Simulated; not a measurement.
Start of a relaxation of (MgO)4/(ZnO)6 wurtzite (10-10) superlattice on GaN (MgO held in this type, which need not be the stable form):

```xyz
40
Lattice="3.2181 0.0000 0.0000 0.0000 5.2437 0.0000 0.0000 0.0000 28.7657" Properties=species:S:1:pos:R:3 pbc="T T T"
Mg     0.0000     0.0000     0.0000
O      0.0000     1.9716     0.0000
Mg     1.6091     2.6219     0.9562
O      1.6091     4.5935     0.9562
Mg     1.6091     0.0000     2.8686
O      1.6091     1.9716     2.8686
Mg     0.0000     2.6219     3.8248
O      0.0000     4.5935     3.8248
Mg     0.0000     0.0000     5.7372
O      0.0000     1.9716     5.7372
Mg     1.6091     2.6219     6.6934
O      1.6091     4.5935     6.6934
Mg     1.6091     0.0000     8.6058
O      1.6091     1.9716     8.6058
Mg     0.0000     2.6219     9.5620
O      0.0000     4.5935     9.5620
Zn     0.0000     0.0000    11.4789
O      0.0000     1.9716    11.4789
Zn     1.6091     2.6219    12.4395
O      1.6091     4.5935    12.4395
Zn     1.6091     0.0000    14.3607
O      1.6091     1.9716    14.3607
Zn     0.0000     2.6219    15.3214
O      0.0000     4.5935    15.3214
Zn     0.0000     0.0000    17.2426
O      0.0000     1.9716    17.2426
Zn     1.6091     2.6219    18.2033
O      1.6091     4.5935    18.2033
Zn     1.6091     0.0000    20.1245
O      1.6091     1.9716    20.1245
Zn     0.0000     2.6219    21.0851
O      0.0000     4.5935    21.0851
Zn     0.0000     0.0000    23.0064
O      0.0000     1.9716    23.0064
Zn     1.6091     2.6219    23.9670
O      1.6091     4.5935    23.9670
Zn     1.6091     0.0000    25.8883
O      1.6091     1.9716    25.8883
Zn     0.0000     2.6219    26.8489
O      0.0000     4.5935    26.8489
```

The numbers are results of PBE (plane waves to 420 eV, PAW), not measurements. No spin–orbit coupling. Its k-point mesh 7×5×1, Fermi–Dirac width 0.01 eV.

Held fixed: cell quantities a, b, angles; free forces relaxed under 0.02 eV/Å.

**Question.** What does it relax into, and how much energy is released?

**Answer.** The energy falls by 0.124 eV, and the end has space group Pmc2_1, which the start had and the run cannot lower.

```xyz
40
Lattice="3.2181 0.0000 0.0000 0.0000 5.2437 0.0000 0.0000 0.0000 28.7974" Properties=species:S:1:pos:R:3 pbc="T T T"
Mg     0.0000    -0.0014    -0.0191
O      0.0000     1.9941    -0.0006
Mg     1.6091     2.6339     0.9548
O      1.6091     4.6335     0.9660
Mg     1.6091     0.0105     2.8581
O      1.6091     2.0175     2.8491
Mg     0.0000     2.6321     3.8353
O      0.0000     4.6396     3.8435
Mg     0.0000     0.0102     5.7372
O      0.0000     2.0178     5.7290
Mg     1.6091     2.6323     6.7145
O      1.6091     4.6394     6.7235
Mg     1.6091     0.0121     8.6177
O      1.6091     2.0116     8.6066
Mg     0.0000     2.6205     9.5916
O      0.0000     4.6160     9.5732
Zn     0.0000    -0.0204    11.4742
O      0.0000     1.9840    11.4688
Zn     1.6091     2.5884    12.4762
O      1.6091     4.5943    12.4707
Zn     1.6091    -0.0316    14.3635
O      1.6091     1.9675    14.3632
Zn     0.0000     2.5911    15.3546
O      0.0000     4.5895    15.3581
Zn     0.0000    -0.0320    17.2495
O      0.0000     1.9664    17.2444
Zn     1.6091     2.5898    18.2367
O      1.6091     4.5883    18.2425
Zn     1.6091    -0.0320    20.1332
O      1.6091     1.9664    20.1274
Zn     0.0000     2.5898    21.1204
O      0.0000     4.5883    21.1256
Zn     0.0000    -0.0308    23.0153
O      0.0000     1.9677    23.0118
Zn     1.6091     2.5902    24.0064
O      1.6091     4.5894    24.0067
Zn     1.6091    -0.0335    25.8937
O      1.6091     1.9724    25.8992
Zn     0.0000     2.6014    26.8957
O      0.0000     4.6058    26.9011
```
